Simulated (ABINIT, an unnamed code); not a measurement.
An unnamed-code input for a self-consistent single point of W2C (P-3m1, 3 atoms in the cell) (DFT, PBE, plane waves, default PAW files):

Unnamed-code input:
```yaml
# W2C
crystal:
  lattice:
    - [3.036328, 0.000000, 0.000000]
    - [-1.518164, 2.629537, 0.000000]
    - [0.000000, 0.000000, 4.627043]
  atoms:
    - { symbol: W, position: [0.333333, 0.666667, 0.746330] }
    - { symbol: W, position: [0.666667, 0.333333, 0.253670] }
    - { symbol: C, position: [0.000000, 0.000000, 0.000000] }
kpoints:
  mp_grid: { grid: [12, 12, 7] }
hamiltonian:
  xc: pbe
  pseudopotentials: { kind: paw }
scf:
  occupations: { method: fermi_dirac, width: 0.1 eV }
output:
  forces: true
  eigenvalues: true
  stress: true
```

Write the same calculation as an input for ABINIT.

One input that does it (others would too):

```
# W2C, PseudoDojo nc-sr-05 PBE standard
pp_dirpath "./"
pseudos "W.upf, C.upf"
acell 3.0363278948 3.0363278948 4.6270430000 Angstrom
rprim
         1.0000000000    0.0000000080    0.0000000000
        -0.5000000070    0.8660253998    0.0000000000
         0.0000000000    0.0000000000    1.0000000000
natom 3
ntypat 2
znucl 74 6
typat 1 1 2
xred
         0.3333333333    0.6666666667    0.7463300000
         0.6666666667    0.3333333333    0.2536700000
         0.0000000000    0.0000000000    0.0000000000
ecut 82 Ry
occopt 3
tsmear 0.00367493
nband 22
kptopt 1
ngkpt 12 12 7
nshiftk 1
shiftk 0 0 0
nstep 100
tolvrs 1.0e-11
prtwf 0
prtden 0
prtvol 1
```

Basis settings and potentials, where a program has them, do not carry over. This input uses DFT, PBE, plane waves, norm-conserving pseudopotentials (PseudoDojo nc-sr-05 PBE standard).

The starting cell comes from a database of computed structures (which also holds hypothetical and non-ambient phases and stackings), without a prior relaxation at this level. Its lattice was rescaled by a random factor within 2.5 % of one. For this run, on top of that: lattice scaled by 0.98.
